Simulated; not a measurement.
Functionals compared on CH3 on the 1x1 (100) surface of monoclinic ZrO2 (cut with top plane 2 O), one in a 1x1 cell, started at the site 'top O', in the program (plane waves, PAW). The structure was relaxed with PBE; the other rows are single points on it, each with its references at the same level. Cutoff 420 eV (500 eV for r2SCAN). The points keep PBE's geometry, so the relaxation of a polaron and the settling of charge on one site are left out.

Host crystal: monoclinic ZrO2, with a band gap (PBE, scalar-relativistic without spin-orbit coupling).

Model: 28-atom slab, 9.4 Å thick at the start under the adsorbate (thin: gaps and levels are the slab's own), 4x4x1 mesh, Fermi-Dirac 0.01 eV, dipole correction, 12 atoms held, the rest relaxed; no symmetry held; spin-polarised, no spin-orbit, no U, no dispersion correction. The starting moment vanished. The cell has an odd number of electrons, so without a moment a band stays partly filled and the slab is metallic. At the end it is bonded to O. In PBE it is, or lies within 0.03 eV of, the lowest of the starts that converged. These notes are the PBE run's. RPBE: The program's check for a lower electronic state was not made. r2SCAN: The program's check for a lower electronic state was not made. Adsorption energies are against CH4(g) − ½ H2(g). A negative adsorption energy means that the adsorbate is more stable on the surface than in its reference.

```json
[
 {"functional": "PBE", "adsorption energy (eV)": "2.00", "highest filled level below the top vacuum level (eV)": "2.20", "magnetic moment of the cell (μB)": "0.00", "rough cost of the single point": "–"},
 {"functional": "RPBE", "adsorption energy (eV)": "?", "highest filled level below the top vacuum level (eV)": "?", "magnetic moment of the cell (μB)": "0.00", "rough cost of the single point": "roughly 5 core-minutes"},
 {"functional": "r2SCAN", "adsorption energy (eV)": "2.10", "highest filled level below the top vacuum level (eV)": "2.08", "magnetic moment of the cell (μB)": "0.00", "rough cost of the single point": "very roughly 9 core-minutes"}
]
```

Question: What belongs in the gaps?

Answer: 
- RPBE, adsorption energy (eV): 2.23
- RPBE, highest filled level below the top vacuum level (eV): 2.06

The program is a quantum-chemistry and plane-wave code.
